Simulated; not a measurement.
# Monolayer 1T PtS2

Calculation: r2SCAN, at the PBE geometry (plane waves to 500 eV, PAW).

Set-up: 3 atoms; mesh 12x12x1; 0.025 eV smearing; dipole correction on; single point; on the structure that PBE left under its start's symmetry; no spin, no spin-orbit, no U.

```
Quantity                                                                  Value
-----------------------------------------------  ------------------------------
gap of the slab on its k-mesh                                           1.99 eV
highest filled level below the top vacuum level                         6.66 eV
cost                                             around 10 core-seconds (rough)
```
